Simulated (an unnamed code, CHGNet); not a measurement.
**CsCl-type TiCo: properties by level of theory**

Reference values: lattice constant a 2.995 Å (measured, room temperature, no zero-point or thermal correction; as tabulated in Yamada et al. (2019), arXiv:1910.09660); formation enthalpy -0.428 ± 0.009 eV/atom (measured, 298 K, copied from a table, unchecked, no zero-point or thermal correction; as tabulated in Wang et al. (2021), doi:10.1038/s41598-021-94550-5).

```tsv
level (code)	lattice constant a (Å)	formation enthalpy (eV/atom)
CHGNet 0.3.0 (CHGNet)	2.982	-0.464
PBE (unnamed code)	2.972	-0.381
PBE-D4 (unnamed code)	2.952	-0.376
HSE06 (unnamed code)	2.938	-0.097
```

Differences from the reference values (errors of the level alone only where the reference is corrected to a static lattice):

```
level         lattice constant a (%)  formation enthalpy (eV/atom)
------------  ----------------------  ----------------------------
CHGNet 0.3.0                   -0.43                        -0.036
PBE                            -0.77                        +0.047
PBE-D4                         -1.44                        +0.052
HSE06                          -1.90                        +0.331
```

Nearest: lattice constant a, not ranked (reference at room or unstated temperature); formation enthalpy, not ranked (one source).

Machine-learned potentials (CHGNet 0.3.0) are trained on DFT data, which may include these solids.

Caveats: hybrids on metals are sensitive to the k mesh (HSE06, here 8×8×8 for the crystal, which stays metallic); the fitted corrections in CHGNet 0.3.0's training energies are for compounds with anions such as oxides, not for intermetallics such as TiCo. The unnamed code's density-functional and Hartree–Fock values are scalar-relativistic unless marked +SOC, with PAW data made under PBE.

The crystal itself was run without spin with PBE, PBE-D4, HSE06.

Differences are worked out from the printed values.

Static lattice: no zero-point or thermal effects.

The unnamed code is a program for electronic structure.
